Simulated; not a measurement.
## Amorphous alumina (Al₄₈O₇₂)

It comes from a melt-quench run on a machine-learned potential (CHGNet), relaxed afterwards by DFT. O atoms were pushed apart under 1.9 Å during the dynamics, to hinder bonds among them. The hot cell started wider than the set density and was brought back towards it in steps. It is the lowest in DFT energy of 8 quenches. It is a model cell: composition and starting density were chosen by hand, and all elements were melted together. No dispersion term was used.

Methods: PBE, scalar-relativistic without spin-orbit coupling; r2SCAN, scalar-relativistic without spin-orbit coupling; HSE06, scalar-relativistic without spin-orbit coupling. Geometry, pressure, stress and energy are those of the PBE run. Its sampling: a 2×2×2 Γ-centred mesh; Fermi-Dirac width 0.02 eV; no spin polarisation. Other functionals are single points at the zone centre (r2SCAN at 500 eV; exact exchange cut at the cell's faces), free to take moments where seeds were set. At PBE the levels at the filled edge of the gap are localised (band-tail or defect states), and the nearest spread-out levels lie 4.1 eV apart at the zone centre.

The number of atoms in the cell comes out as 120. The density (volume relaxed, without dispersion) is 3.29 g/cm³ and the volume per atom is 10.29 Å³. The pressure on a 2×2×2 Γ-centred mesh is 0.03 GPa and the largest force and stress component on that mesh (the relaxation ran on the zone centre alone) comes out as 0.03 eV/Å and 0.1 GPa. The energy relative to corundum (lowest mix at this level among the phases computed, not always the ambient ones) is 0.147 eV/atom and the level gap on a 2×2×2 Γ-centred mesh (PBE) is 3.61 eV. The level gap at the zone centre (PBE) is 3.61 eV, the level gap at the zone centre (r2SCAN) comes out as 4.29 eV and the level gap at the zone centre (HSE06) comes out as 5.34 eV.

Bonds are counted up to Al-Al 2.66 Å, Al-O 2.34 Å, O-O 1.58 Å. Two cations that share two anions don't count as bonded, nor two that share one unless they lie closer than Al-Al 2.59 Å.

```
Quantity                                                                     Value
---------------------------------  -----------------------------------------------
Mean coordination of Al by anions           4.96 (15 with 4, 20 with 5, 13 with 6)
Mean coordination of O             3.31 (1 with 2, 49 with 3, 21 with 4, 1 with 5)
Mean Al-O bond                               1.889 Å (spread 0.114 Å, 238 counted)
Bond angle at Al                                         mean 106.3°, spread 26.4°
```

Its density started from a set value of 3.32 g/cm³. Cooling (nominally 140 K/ps over its main leg) ran many orders faster than in experiment, which tends to leave more defects and strain. One small periodic cell is one sample of the glass; other quenches scatter about these values. Volume and shape were free in the relaxation.
